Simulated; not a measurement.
A 64-atom cell of Sn on the Ga site in zinc-blende GaP, charge +1, off equilibrium (a step of a relaxation). All values below come from PBE, PAW (plane waves to 420 eV). 2×2×2 shifted k-points, no spin polarisation. The relaxation began from host sites, with small random moves. Other starts of this defect can end lower.

```
64
Lattice="11.015 0.000 0.000 0.000 0.000 -11.015 0.000 11.015 0.000" Properties=species:S:1:pos:R:3 pbc="T T T"
Sn     0.004    -0.002    -0.031
Ga     0.020     2.806    -2.808
Ga     2.802     2.774    -0.013
Ga     2.804     0.026    -2.805
P      1.386     4.140    -1.372
P      1.380     1.377    -4.146
P      4.147     1.383    -1.376
P      4.138     4.136    -4.134
Ga     0.000     5.500    -0.003
Ga    -0.029     8.221    -2.780
Ga     2.783     8.201     0.043
Ga     2.762     5.500    -2.758
P      1.464     9.551    -1.463
P      1.399     6.873    -4.136
P      4.139     6.873    -1.388
P      4.143     9.623    -4.138
Ga    -0.001    -0.007    -5.511
Ga     0.004     2.777    -8.231
Ga     2.760     2.766    -5.499
Ga     2.820    -0.022    -8.216
P      1.387     4.145    -6.873
P      1.462     1.459    -9.550
P      4.146     1.387    -6.866
P      4.150     4.139    -9.626
Ga     0.006     5.513    -5.500
Ga     0.043     8.219    -8.224
Ga     2.760     8.253    -5.512
Ga     2.772     5.504    -8.248
P      1.387     9.636    -6.877
P      1.379     6.869    -9.633
P      4.141     6.883    -6.878
P      4.146     9.630    -9.629
Ga     5.516    -0.005     0.005
Ga     5.505     2.769    -2.762
Ga     8.207     2.813     0.022
Ga     8.227    -0.007    -2.795
P      6.880     4.148    -1.390
P      6.873     1.399    -4.141
P      9.540     1.467    -1.465
P      9.624     4.143    -4.143
Ga     5.515     5.519     0.005
Ga     5.515     8.252    -2.752
Ga     8.228     8.251     0.006
Ga     8.262     5.521    -2.759
P      6.878     9.634    -1.378
P      6.881     6.881    -4.131
P      9.635     6.880    -1.362
P      9.637     9.636    -4.144
Ga     5.517    -0.010    -5.506
Ga     5.516     2.766    -8.243
Ga     8.246     2.768    -5.515
Ga     8.255     0.037    -8.230
P      6.882     4.141    -6.882
P      6.873     1.383    -9.629
P      9.641     1.381    -6.876
P      9.639     4.142    -9.631
Ga     5.509     5.507    -5.504
Ga     5.511     8.251    -8.246
Ga     8.255     8.254    -5.503
Ga     8.268     5.508    -8.249
P      6.887     9.629    -6.879
P      6.878     6.874    -9.617
P      9.629     6.874    -6.867
P      9.560     9.549    -9.554
```

Question: Which atoms (counted from 1) feel the largest forces, and how much energy is released by the end of this relaxation?

Answer: 
| atom | Fx | Fy | Fz | size (eV/Å) |
|---|---|---|---|---|
| P64 | 0.28 | 0.24 | 0.00 | 0.37 |
| P22 | 0.03 | -0.28 | -0.17 | 0.33 |
| Ga43 | -0.08 | -0.22 | -0.17 | 0.28 |
| Ga11 | 0.09 | 0.20 | -0.16 | 0.27 |
Relaxation lowers the energy by 0.049 eV.
